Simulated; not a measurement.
Response to strain in BN

The reference is BN (space group P6_3/mmc, No. 194; a = 2.506 Å, c = 6.615 Å; layered, stacked along the Cartesian z axis). Axes: x lies along a and z along c of the hexagonal cell.

Strains are applied to the cell and any free atomic positions relax; under biaxial strain the out-of-plane vector relaxes too.

Calculations: Kohn–Sham DFT with the PBE-D3(BJ) functional, run with PAW and 420 eV plane waves, spin-orbit coupling left out.

Notes on the quantities. in-plane stress: mean in-plane stress (compression positive). gap character: the base and the strained cells use different in-plane cell vectors, so (0.267, 1/3, 0) and (0.267, -0.400, 0) are the same point, near K; the valence band maximum doesn't move.

| change | in-plane stress | ratio −ε⊥/ε∥ | gap character | band gap |
|---|---|---|---|---|
| base | – | – | indirect, k = (0.267, 1/3, 0) in the run's primitive reciprocal basis → M | 4.24 eV |
| biaxial strain −3.00 %, plane normal [001], relaxed out of plane | +37.9 GPa | -0.17 | indirect, k = (0.267, -0.400, 0) in the run's primitive reciprocal basis → M | 4.39 eV |
| biaxial strain −2.40 %, plane normal [001], relaxed out of plane | +29.3 GPa | -0.16 | indirect, k = (0.267, -0.400, 0) in the run's primitive reciprocal basis → M | 4.36 eV |
| biaxial strain −1.80 %, plane normal [001], relaxed out of plane | +21.3 GPa | -0.16 | indirect, k = (0.267, -0.400, 0) in the run's primitive reciprocal basis → M | 4.33 eV |
| biaxial strain −0.60 %, plane normal [001], relaxed out of plane | ? | – | – | – |

Question: Fill in the withheld entry from the trend.

Answer: 
- biaxial strain −0.60 %, plane normal [001], relaxed out of plane, in-plane stress: +6.7 GPa

Whether these cells are dynamically stable was not tested.
